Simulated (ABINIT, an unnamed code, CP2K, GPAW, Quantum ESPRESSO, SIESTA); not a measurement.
**Code comparison for Au3Br (P6_3/mmc, 8 atoms in the cell)**

Self-consistent single point.

```
Au3Br
1.0
    6.76424     0.00000     0.00000
   -3.38212     5.85800     0.00000
    0.00000     0.00000     4.48343
Au Br
6 2
Cartesian
  1.47559   0.85193   3.36257
  1.90653   5.00607   1.12086
  0.00000   1.70386   1.12086
  3.38212   4.15414   3.36257
  5.28865   0.85193   3.36257
 -1.90653   5.00607   1.12086
  3.38212   1.95267   1.12086
  0.00000   3.90534   3.36257
```

All programs got the same cell, k-point mesh and kind of occupations (in the unnamed code's words: kpoints.mp_grid.grid = 3 3 4; scf.occupations.method = fermi_dirac; scf.occupations.width = 0.1 eV); potentials, basis and cutoffs are each program's usual ones.

```
code                                                                                                                                      model  pressure (GPa)  largest force (eV/Å)  k-points       cutoff
----------------  -----------------------------------------------------------------------------------------------------------------------------  --------------  --------------------  --------  -----------
CP2K                                                                 PBEsol, GPW, TZVP-MOLOPT-SR-GTH basis, GTH-PBE potentials (GTH_POTENTIALS)           -3.36                 0.099        19  grid 500 Ry
GPAW                                                                                      PBEsol, GPAW PAW datasets PBEsol (made by gpaw-setup)           -4.86                 0.083         9       600 eV
ABINIT                                                                                       PBEsol, PAW (JTH v2.0 PBE PAW, files made for PBE)           -5.81                 0.188         9        52 Ry
unnamed                                                                                                         PBEsol, PAW files made with PBE           -6.04                 0.224         9      default
SIESTA            GGA PBEsol, numerical atomic orbitals DZP, PseudoDojo PBEsol standard norm-conserving potentials (rewritten from UPF to PSML)           -6.25                 0.062        20  grid 400 Ry
Quantum ESPRESSO                                                                           PBEsol, GBRV 1.5 ultrasoft (PBESOL) pseudopotentials           -6.13                 0.229         9        40 Ry
```

No clean gap comes from CP2K, GPAW, ABINIT, the unnamed code, SIESTA and Quantum ESPRESSO: levels at the Fermi energy touch, overlap or are partly filled at this smearing.

The spread over the programs that give each value: pressure within 2.89 GPa; largest force within 0.167 eV/Å.

The starting cell comes from a database of computed structures (which also holds hypothetical and non-ambient phases and stackings), without a prior relaxation at this level. On the unnamed code's run: Spin-orbit coupling is off. In the base run, with a pressure of about -6 GPa the cell is away from its equilibrium volume at this level. The run gives no clean gap (levels at the Fermi energy touch, overlap or are partly filled at this smearing), which alone does not show that the compound is a metal. Without a gap this mesh is coarse (it stands for a supercell whose shortest vector is 18 Å).

Q: Why do the programs differ, and what cannot be compared?

A: Differences of this kind can come from the potentials, where these differ, and from what each basis and cutoff leave unconverged. The valence holds different numbers of electrons (CP2K 80, GPAW 80, ABINIT 80, the unnamed code 128, SIESTA 128, Quantum ESPRESSO 80). The zero of total energies and Fermi levels follows the potentials and each program's conventions, so they are not compared here. CP2K and SIESTA use small atom-centred bases, whose incompleteness enters pressures, forces and empty levels differently from a plane-wave cutoff. The unnamed code's pressure is given at a fixed set of plane waves, as the other plane-wave codes print theirs; with its correction for the finite basis it is -6.01 GPa. The programs reduce the same mesh by symmetry to different extents, which changes the work and not the result. In the pressure, CP2K (by 2.56) and GPAW (by 1.06) lie more than 1 GPa from the median of the plane-wave programs. In the force vectors, CP2K (by 0.304), GPAW (by 0.123) and SIESTA (by 0.144) lie more than 0.08 eV/Å from the median of the plane-wave programs.

The shared mesh is coarse (it stands for a supercell whose shortest vector is 18 Å), so the values are not converged in it.

Left out of this page: Elk (not drawn, or without a comparable value); FLEUR (with a known weakness of the program).

Keys are those of the unnamed code.
